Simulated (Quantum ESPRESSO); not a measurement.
Worked example: self-consistent single point of Hf (P1, 4 atoms in the cell) in Quantum ESPRESSO.

Method: PBE, GBRV 1.5 ultrasoft (PBE) pseudopotentials (plane waves; Quantum ESPRESSO).

```xyz
4
Lattice="3.1822 0.0000 0.0000 -1.5911 2.7558 0.0000 0.0000 0.0000 10.2386" Properties=species:S:1:pos:R:3 pbc="T T T"
Hf     0.0258     0.0102    -0.0066
Hf    -0.0124    -0.0264     5.1002
Hf    -0.0222     1.8372     2.5800
Hf     1.5999     0.9348     7.6844
```

Reference input (self-consistent single point, DFT, PBE, plane waves, GBRV 1.5 ultrasoft (PBE) pseudopotentials): ecutwfc = 40 Ry; ecutrho = 320 Ry; occupations = smearing; smearing = gaussian; degauss = 0.019992 Ry; potentials = {Hf: hf_pbe_v1.uspp.F.UPF}; K_POINTS = automatic 8 8 2 0 0 0; conv_thr = 1e-10 Ry; mixing_beta = 0.3. This run's input differs from it in these lines:

```diff
@@ -29,4 +29,3 @@
 Hf    0.672379000    0.339219000    0.750529000
-K_POINTS automatic
-8 8 2  0 0 0
+K_POINTS gamma
 CELL_PARAMETERS angstrom
```

Output (repeated stretches shortened):

```
     Self-consistent Calculation

     iteration #  1     ecut=    40.00 Ry     beta= 0.30

     negative rho (up, down):  4.826E-01 0.000E+00

     total energy              =    -637.35665056 Ry
     estimated scf accuracy    <       8.20974072 Ry

     iteration #  2     ecut=    40.00 Ry     beta= 0.30

     negative rho (up, down):  4.456E-01 0.000E+00

     total energy              =    -635.45379917 Ry
     estimated scf accuracy    <       3.05540004 Ry

     iteration #  3     ecut=    40.00 Ry     beta= 0.30

     negative rho (up, down):  4.426E-01 0.000E+00

     total energy              =    -635.49710882 Ry
     estimated scf accuracy    <      19.11102488 Ry

   [... 48 blocks of this kind left out ...]

     iteration # 52     ecut=    40.00 Ry     beta= 0.30

     negative rho (up, down):  4.628E-01 0.000E+00

     total energy              =    -636.03029754 Ry
     estimated scf accuracy    <          1.5E-10 Ry

     iteration # 53     ecut=    40.00 Ry     beta= 0.30

     negative rho (up, down):  4.628E-01 0.000E+00
     End of self-consistent calculation

     the Fermi energy is    15.5679 ev

!    total energy              =    -636.03029754 Ry
     estimated scf accuracy    <          8.9E-11 Ry
     smearing contrib. (-TS)   =      -0.03735528 Ry
     internal energy E=F+TS    =    -635.99294226 Ry

     convergence has been achieved in  53 iterations

     negative rho (up, down):  4.628E-01 0.000E+00

     Forces acting on atoms (cartesian axes, Ry/au):

     atom    1 type  1   force =     0.00264847    0.00256909    0.01151503
     atom    2 type  1   force =    -0.00263897   -0.00262043    0.01188321
     atom    3 type  1   force =     0.00153230    0.00098918   -0.01204336
     atom    4 type  1   force =    -0.00154181   -0.00093784   -0.01135488

     Total force =     0.024121     Total SCF correction =     0.000041

     negative rho (up, down):  4.628E-01 0.000E+00
          total   stress  (Ry/bohr**3)                   (kbar)     P=      376.69
   0.00042109  -0.00002316   0.00000388           61.94       -3.41        0.57
  -0.00002316   0.00044142  -0.00000844           -3.41       64.94       -1.24
   0.00000388  -0.00000844   0.00681957            0.57       -1.24     1003.19

   JOB DONE.
```

The run converged in 53 iterations. Against the reference run the free energy drops by 625 meV/atom, the pressure goes from 0.62 to 37.67 GPa and the largest force goes from 0.131 to 0.320 eV/Å.

The starting cell was generated: these elements placed on a structure prototype, without a prior relaxation; it need not be a known phase or ordering of this composition. Its atoms were displaced at random from the sites of space group no. 194. The pressure of about 38 GPa is an artefact of sampling this metal at the Γ point only: the same cell on the 8×8×2 mesh gives 0.62 GPa. The lower free energy and the larger forces likewise come from the poor k-point sampling, though the run converged.

Cost on one core of a shared machine: roughly 60 s.
